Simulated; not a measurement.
Seebeck coefficient (μV/K, mean over directions) of n-type NbAgO$_{3}$ (Pm-3m) against carrier density, PBEsol, rigid bands run with an electronic-structure code. Computed gap 1.40 eV; densities at which minority carriers matter at this gap, or further valleys turn the trend, are left out. Conductivity mass 0.40 mₑ (harmonic mean over directions), N_c = 4.8e19 cm⁻³ at 300 K.

```
electron density  300 K  500 K
----------------  -----  -----
1e16 cm⁻³          -949  -1024
1e17 cm⁻³          -751   -826
1e18 cm⁻³          -553      …
3e18 cm⁻³          -458   -533
1e19 cm⁻³          -356   -430
3e19 cm⁻³             …   -337
1e20 cm⁻³          -173   -240
3e20 cm⁻³             …   -160
1e21 cm⁻³           -58    -90
```

Question: Some entries are withheld; supply them.

Answer: 
- 1e18 cm⁻³, 500 K: -628
- 3e19 cm⁻³, 300 K: -265
- 3e20 cm⁻³, 300 K: -107

Rigid bands with a gap fixed in temperature, one relaxation time for all states, no polarons or phonon drag, and whether or not such doping can be reached. Spin-orbit coupling is left out.

The cubic Pm-3m cell is the high-temperature phase of silver niobate; at 300 and 500 K the real crystal is a distorted perovskite with tilted octahedra, which this cell leaves out.
